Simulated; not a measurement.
BaTiO3, response to strain

Consider BaTiO$_{3}$ (space group P4mm, No. 99; a = 3.985 Å, c = 4.204 Å). Axes: x, y, z lie along a, b, c of the conventional cell.

Strains are applied to the cell and any free atomic positions relax; under biaxial strain the out-of-plane vector relaxes too; under stress the whole cell relaxes.

Levels (PAW, earlier PAW set): PBE (420 eV, without spin-orbit coupling); PBEsol (420 eV, spin-orbit coupling left out).

The base cell above is that of PBE; each level relaxes its own structures.

| case | band gap, PBE | band gap, PBEsol |
|---|---|---|
| biaxial strain −2.04 %, plane normal [001], relaxed out of plane | 1.90 eV | 1.90 eV |
| biaxial strain −1.40 %, plane normal [001], relaxed out of plane | 1.88 eV | ? |
| biaxial strain −1.04 %, plane normal [001], relaxed out of plane | 1.87 eV | 1.88 eV |
| isotropic strain −3.56 % | 1.99 eV | ? |
| isotropic strain −2.90 % | 1.96 eV | 1.97 eV |
| tensor shear ε_yz = −2.49 % | 2.13 eV | ? |
| uniaxial stress, 8 GPa compression along z | 1.75 eV | ? |
| strain tensor (xx, yy, zz, yz, xz, xy) = (−0.49, −1.67, −1.70, −1.49, −2.47, +1.41) % | 2.15 eV | 1.97 eV |

Problem. Complete the table.

Solution. 
- biaxial strain −1.40 %, plane normal [001], relaxed out of plane, band gap, PBEsol: 1.88 eV
- isotropic strain −3.56 %, band gap, PBEsol: 1.92 eV
- tensor shear ε_yz = −2.49 %, band gap, PBEsol: 2.02 eV
- uniaxial stress, 8 GPa compression along z, band gap, PBEsol: 1.76 eV

The two levels differ by at most about 0.17 eV. They disagree on the order of isotropic strain −2.90 % and isotropic strain −3.56 % and of 1 more pair.

Beyond what the load breaks, stability against distortions was not tested. All final runs are without spin polarisation.
